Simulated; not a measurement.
## Point defect Al on the W site (Al_W) in monolayer 1H WSe2

The numbers are results of PBE, PAW (plane waves to 420 eV), not measurements. Cell and caveats: 48-site cell; 3×3×1 Γ-centred k-points; start: the W site; no spin–orbit coupling; not converged in cell size.

Neighbours after relaxation, in Å: of the Al atom: Se 2.56, Se 2.56, Se 2.56, Se 2.56, Se 2.56, Se 2.56.

Formation energies E_f are those of the neutral cell. Chemical conditions: Se-rich (Δμ(W) = -1.68 eV, Δμ(Al) = -2.11 eV, bounded by Al2Se3 (Cc); only phases computed here count, gases as isolated molecules at 0 K); W-rich (Δμ(W) = 0.00 eV, Δμ(Al) = -0.85 eV, bounded by Al2Se3 (Cc); only phases computed here count, gases as isolated molecules at 0 K). Reference phases: Al: fcc Al, W: bcc W.

```csv
charge,moment (μB),point group,largest move off a lattice site (Å),"E_f, Se-rich (eV)","E_f, W-rich (eV)"
0,3.0,D3h,0.10,2.96,3.38
```

Point groups are those of the whole cell at tolerances of 0.03 and 0.1 Å ("near" where only the looser one holds); none is given for unsettled states.

Starting moments that weren't kept: charge 0 began with 1 μB and ended with 3.0.

All states together cost around 4 core-hours (rough).
